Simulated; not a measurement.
Here is the system:

End structure of CH3 on the 1x1 (111) surface of fcc Rh, one in a 2x2 cell, started at the site 'hollow Rh-Rh-Rh over Rh at depth 4.4 Å':

```yaml
crystal:
  lattice:
    - [5.41644, 0.00000, 0.00000]
    - [-2.70822, 4.69077, 0.00000]
    - [0.00000, 0.00000, 26.00000]
  atoms:
    - { symbol: Rh, position: [0.16667, 0.33333, 0.37435] }
    - { symbol: Rh, position: [0.16667, 0.83333, 0.37435] }
    - { symbol: Rh, position: [0.66667, 0.33333, 0.37435] }
    - { symbol: Rh, position: [0.66667, 0.83333, 0.37435] }
    - { symbol: Rh, position: [0.33333, 0.16667, 0.45810] }
    - { symbol: Rh, position: [0.33333, 0.66667, 0.45810] }
    - { symbol: Rh, position: [0.83333, 0.16667, 0.45810] }
    - { symbol: Rh, position: [0.83333, 0.66667, 0.45810] }
    - { symbol: Rh, position: [0.99986, 0.99994, 0.54163] }
    - { symbol: Rh, position: [0.00000, 0.50000, 0.54380] }
    - { symbol: Rh, position: [0.50006, 0.99993, 0.54163] }
    - { symbol: Rh, position: [0.50007, 0.50014, 0.54163] }
    - { symbol: Rh, position: [0.16572, 0.33432, 0.62720] }
    - { symbol: Rh, position: [0.16568, 0.83139, 0.62720] }
    - { symbol: Rh, position: [0.66861, 0.33428, 0.62720] }
    - { symbol: Rh, position: [0.66667, 0.83333, 0.62474] }
    - { symbol: C, position: [0.33333, 0.16667, 0.69044] }
    - { symbol: H, position: [0.55379, 0.27665, 0.70690] }
    - { symbol: H, position: [0.22335, 0.27714, 0.70690] }
    - { symbol: H, position: [0.22286, 0.94621, 0.70690] }
```

Model: 20-atom slab, 6.5 Å thick at the start under the adsorbate (thin: gaps and levels are the slab's own), 6x6x1 mesh, Fermi-Dirac 0.1 eV, dipole correction, single point; on the structure that PBE left under its start's symmetry; no spin, no spin-orbit, no U, no dispersion correction. At the end it is bonded to 3 Rh. In PBE it is, or lies within 0.03 eV of, the lowest of the starts that converged; the order may differ at this level.

A negative adsorption energy means that the adsorbate is more stable on the surface than in its reference.

Problem. What is the computed change of the step from the bottom to the top vacuum level, against the clean slab (r2SCAN, at the PBE geometry)?

Solution. -1.24 eV

Problem. What adsorption energy against CH4(g) − ½ H2(g) at the same level does r2SCAN, at the PBE geometry give?

Solution. 0.47 eV

Problem. What is the computed work function of the top face (r2SCAN, at the PBE geometry)?

Solution. 3.91 eV
